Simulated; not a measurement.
# A constructed model of the (0001) surface of hcp Zr, a layer of Rh in place of the second plane (bottom of the slab: a bare face, its two planes held)

Computed with PBE (plane waves to 420 eV, PAW).

Slab: 6 atoms, 12.5 Å thick at the start; k 13x13x1, smearing 0.1 eV, dipole-corrected; 2 atoms held, the rest relaxed; start symmetry kept, larger cells not searched; no spin, no spin-orbit, no U. It is one candidate, not shown to be the stable structure of the face.

```
Property                                              Result
-----------------------------  -----------------------------
work function of the top face                        3.81 eV
energy released by relaxation                        0.83 eV
cost                           around 3 core-minutes (rough)
```
